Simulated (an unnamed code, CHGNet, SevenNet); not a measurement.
**How the lattice parameter a of HgI2 (P4₂/nmc, No. 137, 24 atoms in the cell; start mp-568742) moves with the method**

No measured value is used here.

```csv
level (code),value (Å)
CHGNet 0.3.0,9.216
CHGNet-r²SCAN,8.741
SevenNet-0,9.132
LDA (unnamed code),8.658
PBE (unnamed code),?
PBEsol (unnamed code),8.842
PBE-D3(BJ) (unnamed code),8.846
PBE-D4 (unnamed code),?
r²SCAN (unnamed code),?
r²SCAN-D4 (unnamed code),8.913
r²SCAN+rVV10 (unnamed code),8.837
```

Question: Fill in the missing entries.

Answer: 
- PBE (unnamed code), value (Å): 9.141
- PBE-D4 (unnamed code), value (Å): 8.828
- r²SCAN (unnamed code), value (Å): 8.996

Density-functional levels without +SOC have no spin–orbit coupling. CHGNet 0.3.0, CHGNet-r²SCAN, SevenNet-0, LDA, PBE, PBEsol, PBE-D3(BJ), PBE-D4, r²SCAN, r²SCAN-D4, r²SCAN+rVV10: the relaxation could not lower the start's symmetry, so the cell can be a saddle point above a distorted one. CHGNet-r²SCAN: the cell has another shape than the first-principles one, perhaps another minimum in the same group. The unnamed code's density-functional and Hartree–Fock values are scalar-relativistic unless marked +SOC, with PAW data made under PBE.

Machine-learned potentials (CHGNet 0.3.0, CHGNet-r²SCAN, SevenNet-0) are trained on DFT data: a solid inside that data is no test of them.

A start named mp-… is a Materials Project structure, which need not be a measured phase.
